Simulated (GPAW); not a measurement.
## σyy against uniaxial strain in bcc Ta (space group 229): C12 (GPAW, PBE)

```
Ta
1.0
   -1.63576     1.66067     1.66067
    1.63576    -1.66067     1.66067
    1.63576     1.66067    -1.66067
Ta
1
Cartesian
  0.00000   0.00000   0.00000
```

Method: PBE, GPAW PAW datasets PBE (gpaw-data 1.0.1) (plane waves; GPAW). Settings: mode = pw; ecut = 585 eV; xc = PBE; kpts = 36 36 36; mesh shift (steps) = 0 0 0; occupations.name = fermi-dirac; occupations.width = 0.05 eV; nbands = -5; convergence.density = 1e-06 e/electron; convergence.energy = 1e-06 eV/electron; symmetry.symmorphic = false; symmetry.tolerance = 0.0005; maxiter = 100. The cell above is the first row's. The rows stretch one cube axis (x) by the strain ε and hold the other two. Stress is positive in tension. In all rows the k mesh is held.

```csv
ε (%),σyy (GPa)
-1.5,-2.40
-1.0,-1.54
-0.5,-0.71
0.0,0.10
0.5,0.88
1.0,1.64
1.5,2.39
2.0,?
```

Fit σyy of the 7 rows that show it with a parabola. Least squares gives σyy = 0.097 + 1.5943·ε - 0.0457·ε². Residuals (row less fit): -0.003, 0.003, 0.002, 0.003, -0.003, -0.006, 0.004; standard error 0.005 (degrees of freedom: 4). The slope at ε = 0, 1.5943 GPa per cent, gives C12 ≈ 100 × 1.5943 = 159 GPa, for the static lattice.

Task: Estimate the missing σyy (ε = 2.0); what did the run itself give?

Result: σyy = 0.097 + 1.5943 × 2.0 - 0.0457 × 2.0² = 3.103 GPa. The calculation gives 3.11 GPa, 0.007 GPa above the prediction (0.1 % of the range of σyy in the table). The row lies outside the fitted rows, so this is an extrapolation. From the scatter of the fitted rows alone, a prediction at this place has a standard error of 0.009 GPa, so the miss is 0.8 times that.

Carrying the step between the two nearest rows on in a straight line would have given 3.14, off by 0.03; series whose last step already gives the withheld value aren't shown. The reference cell has the volume at which an earlier scan in this program and functional put its minimum by a fit. The unstrained cell stands at a pressure of -0.10 GPa, and the constants belong to that pressure. Spin polarisation is off. Spin-orbit coupling is off. Without a gap such slopes are sensitive to mesh and smearing. Cutoffs and mesh are single choices, not tested for convergence of this quantity. Series with a scatter that would blur these digits, or in which a gap closes, are not shown. Strain series were run only where this level's volume lies within 10 % of a first guess from the measured size.
